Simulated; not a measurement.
Response to strain in SiC

The parent structure is SiC in the wurtzite structure (space group P6_3mc, No. 186; a = 3.0564 Å, c = 5.0158 Å). Axes: x lies along a and z along c of the hexagonal cell.

Strains are applied to the cell and any free atomic positions relax.

The values are results of LDA, PAW, 420 eV (without spin-orbit coupling), not measurements.

Candidates:
(a) tensor shear ε_xz = +1.67 %
(b) tensor shear ε_xz = +2.00 %
(c) tensor shear ε_xz = +0.67 %
(d) tensor shear ε_xz = +1.00 %

Notes on the quantities. energy relative to the base: free energy F.

Problem. Order them by energy relative to the base, lowest first.

Solution. (c) tensor shear ε_xz = +0.67 % (+0.9 meV/atom), (d) tensor shear ε_xz = +1.00 % (+2.0 meV/atom), (a) tensor shear ε_xz = +1.67 % (+5.5 meV/atom), (b) tensor shear ε_xz = +2.00 % (+7.8 meV/atom)

Whether these cells are dynamically stable was not tested.
